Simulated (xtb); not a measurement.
xtb 6.7.1, GFN2-xTB: CB(C)O[SiH2]O[Si](C)(C)C, 27 atoms. The geometry is a generated start, not checked to be a minimum at this level.

```json
{
  "method": "GFN2-xTB",
  "--acc": "1 (default)",
  "--etemp (K)": "300 (default)",
  "detailed input (--input)": "none: ANC optimiser, Lindh (1995) Hessian, microcycle=20, maxdispl=1.0, hlow=0.01 (default)",
  "basis_functions": "69",
  "valence_electrons": "60"
}
```

```xyz
27

Si    -2.2605    -0.1619     0.0308
C     -2.4489     1.7270     0.1795
C     -2.5851    -1.0218     1.6978
C     -3.4103    -0.8804    -1.3080
O     -0.7182    -0.4527    -0.4276
Si     0.6928    -1.2037    -0.6393
O      1.8380    -0.0831    -0.5282
B      3.0125     0.4023    -0.1441
C      3.9632    -0.4563     0.8041
C      3.4531     1.8393    -0.6754
H     -2.0691     2.2298    -0.7048
H     -3.4910     2.0097     0.2995
H     -1.9031     2.1151     1.0355
H     -2.5473    -2.1033     1.5938
H     -3.5633    -0.7647     2.0928
H     -1.8452    -0.7378     2.4412
H     -4.4456    -0.8714    -0.9832
H     -3.3515    -0.3123    -2.2328
H     -3.1443    -1.9076    -1.5391
H      0.8209    -2.2327     0.3928
H      0.7558    -1.6951    -2.0134
H      3.3992    -1.1441     1.4281
H      4.6312    -1.0596     0.1947
H      4.5912     0.1561     1.4461
H      3.4150     1.8818    -1.7620
H      4.4508     2.1289    -0.3615
H      2.7597     2.5983    -0.3172
```

The structure is relaxed from this start with --opt LEVEL for the levels crude, sloppy, loose, lax, normal, tight, vtight, extreme, once each. Up to the end of the extreme run atoms move by at most 1.6 Å along an axis.

### Question
Choose the cheapest level whose final energy lies within 5 meV of that of extreme.

### Answer
tight: 66 cycles against 122, ending 0.66 meV above.

```json
[
 {"level": "crude", "cycles": "1", "energy above the extreme run (meV)": "38", "gradient norm (eV/Å)": "0.18"},
 {"level": "sloppy", "cycles": "1", "energy above the extreme run (meV)": "38", "gradient norm (eV/Å)": "0.18"},
 {"level": "loose", "cycles": "1", "energy above the extreme run (meV)": "38", "gradient norm (eV/Å)": "0.18"},
 {"level": "lax", "cycles": "12", "energy above the extreme run (meV)": "27", "gradient norm (eV/Å)": "0.060"},
 {"level": "normal", "cycles": "23", "energy above the extreme run (meV)": "25", "gradient norm (eV/Å)": "0.031"},
 {"level": "tight", "cycles": "66", "energy above the extreme run (meV)": "0.66", "gradient norm (eV/Å)": "0.014"},
 {"level": "vtight", "cycles": "97", "energy above the extreme run (meV)": "0.057", "gradient norm (eV/Å)": "0.0073"},
 {"level": "extreme", "cycles": "122", "energy above the extreme run (meV)": "—", "gradient norm (eV/Å)": "0.0012"}
]
```
